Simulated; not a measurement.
The reference is HfS2 in the CdI2 type structure (space group P-3m1, No. 164; a = 3.606 Å, c = 5.768 Å; layered, stacked along the Cartesian z axis).

The other end (x = 1) is TaS₂ in the CdI2 type structure (space group P-3m1, No. 164; layered, stacked along the Cartesian z axis): 18.51 Å³/atom, gap zero.

Level of theory: PBE-D3(BJ), PAW, 420 eV (scalar-relativistic without spin-orbit coupling).

Ta replaces a fraction x of Hf; each row is one arrangement (x, atoms in the cell, starting space group or random), fully relaxed.

One change was made to it. Results:

The deviation of the volume from the linear (Vegard-type) interpolation comes out as -0.2 %; the mean first-shell distances comes out as Hf–S 2.513 Å (end compound 2.541 Å), Ta–S 2.477 Å (end compound 2.466 Å); the band gap goes from 0.85 eV to zero.

Problem. What was done to the base?
A. x(Ta) = 0.667, 9 atoms, R-3
B. x(Ta) = 0.333, 9 atoms, P-31m
C. x(Ta) = 0.75, 12 atoms, P2/m (arrangement B)

Solution. C, x(Ta) = 0.75, 12 atoms, P2/m (arrangement B). For comparison, the mean first-shell distances in the other runs: x(Ta) = 0.667, 9 atoms, R-3 gives Hf–S 2.523 Å (end compound 2.541 Å), Ta–S 2.472 Å (end compound 2.466 Å); x(Ta) = 0.333, 9 atoms, P-31m gives Hf–S 2.534 Å (end compound 2.541 Å), Ta–S 2.474 Å (end compound 2.466 Å).

These are small ordered cells, not random alloys; other orderings at the same x differ. Spin-orbit coupling, missing from the scalar runs, can matter with Hf. Stability against distortions was not tested. All final runs are without spin polarisation. An odd electron count without spin: HfTa3S8, TaS2 and Hf2TaS6.
